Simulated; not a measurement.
A thermal frame of free sheet of monolayer 1T SnS2, cell Sn16S32, with vacuum along z, from MD with PBE at 900 K. Method: r2SCAN (plane waves, PAW).

```yaml
plane_wave_cutoff: 500 eV
k-points: Γ only
Fermi-Dirac width: 0.078 eV
spin: not polarised; no spin-orbit coupling
```

A check of the k-sampling: on the last frame of the same run a denser mesh moved the PBE forces by 0.032 eV/Å rms and the free energy by -21 meV/atom.

```yaml
crystal:
  lattice:
    - [14.80456, 0.00000, 0.00000]
    - [-7.40228, 12.82112, 0.00000]
    - [0.00000, 0.00000, 15.95683]
  atoms:
    - { symbol: S, position: [0.08546, 0.19964, 0.62051] }
    - { symbol: S, position: [0.16495, 0.11050, 0.44959] }
    - { symbol: Sn, position: [0.99787, 0.02155, 0.52651] }
    - { symbol: S, position: [0.08131, 0.44600, 0.63137] }
    - { symbol: S, position: [0.16019, 0.37845, 0.44235] }
    - { symbol: Sn, position: [0.01027, 0.28855, 0.54425] }
    - { symbol: S, position: [0.07916, 0.69713, 0.63492] }
    - { symbol: S, position: [0.15810, 0.61178, 0.44487] }
    - { symbol: Sn, position: [0.98016, 0.51129, 0.53809] }
    - { symbol: S, position: [0.05476, 0.94420, 0.63778] }
    - { symbol: S, position: [0.17843, 0.87259, 0.44349] }
    - { symbol: Sn, position: [0.00499, 0.77512, 0.52703] }
    - { symbol: S, position: [0.32239, 0.16884, 0.62782] }
    - { symbol: S, position: [0.42047, 0.08995, 0.44700] }
    - { symbol: Sn, position: [0.22809, 0.01342, 0.54079] }
    - { symbol: S, position: [0.35911, 0.45324, 0.61922] }
    - { symbol: S, position: [0.40222, 0.35071, 0.43655] }
    - { symbol: Sn, position: [0.25900, 0.27763, 0.54837] }
    - { symbol: S, position: [0.34590, 0.68828, 0.64511] }
    - { symbol: S, position: [0.42476, 0.63319, 0.43802] }
    - { symbol: Sn, position: [0.27066, 0.54003, 0.53783] }
    - { symbol: S, position: [0.34110, 0.94277, 0.64321] }
    - { symbol: S, position: [0.43006, 0.85469, 0.46450] }
    - { symbol: Sn, position: [0.25355, 0.76261, 0.55142] }
    - { symbol: S, position: [0.59906, 0.17841, 0.61658] }
    - { symbol: S, position: [0.66367, 0.08753, 0.44334] }
    - { symbol: Sn, position: [0.49328, 0.00733, 0.55258] }
    - { symbol: S, position: [0.55522, 0.40063, 0.61007] }
    - { symbol: S, position: [0.68070, 0.35631, 0.43303] }
    - { symbol: Sn, position: [0.50995, 0.25063, 0.51559] }
    - { symbol: S, position: [0.61076, 0.70208, 0.62970] }
    - { symbol: S, position: [0.66723, 0.59199, 0.44781] }
    - { symbol: Sn, position: [0.49027, 0.52363, 0.50451] }
    - { symbol: S, position: [0.59907, 0.95599, 0.64291] }
    - { symbol: S, position: [0.67351, 0.85202, 0.45934] }
    - { symbol: Sn, position: [0.51776, 0.77855, 0.56758] }
    - { symbol: S, position: [0.85305, 0.19723, 0.63551] }
    - { symbol: S, position: [0.92494, 0.10420, 0.44753] }
    - { symbol: Sn, position: [0.75578, 0.02477, 0.53807] }
    - { symbol: S, position: [0.81299, 0.41096, 0.62684] }
    - { symbol: S, position: [0.89869, 0.35051, 0.43329] }
    - { symbol: Sn, position: [0.74462, 0.25170, 0.52406] }
    - { symbol: S, position: [0.84515, 0.69152, 0.62853] }
    - { symbol: S, position: [0.92155, 0.60571, 0.44185] }
    - { symbol: Sn, position: [0.74176, 0.50775, 0.53977] }
    - { symbol: S, position: [0.84189, 0.95190, 0.62554] }
    - { symbol: S, position: [0.91565, 0.84098, 0.42943] }
    - { symbol: Sn, position: [0.75668, 0.77755, 0.53841] }
```

Q: Give the forces on atoms 7, 20, 28, 35, 40, 46 (eV/Å), the Kohn-Sham gap at the supercell's Γ point.

A: 
```json
[
 {"atom": "S7", "Fx Fy Fz": "0.468 -0.069 -0.809"},
 {"atom": "S20", "Fx Fy Fz": "0.364 -0.445 0.804"},
 {"atom": "S28", "Fx Fy Fz": "0.722 0.615 -0.012"},
 {"atom": "S35", "Fx Fy Fz": "-1.258 0.379 -1.301"},
 {"atom": "S40", "Fx Fy Fz": "0.162 1.103 -0.125"},
 {"atom": "S46", "Fx Fy Fz": "0.185 -0.723 0.335"}
]
```
- Kohn-Sham gap at the supercell's Γ point = 1.29 eV
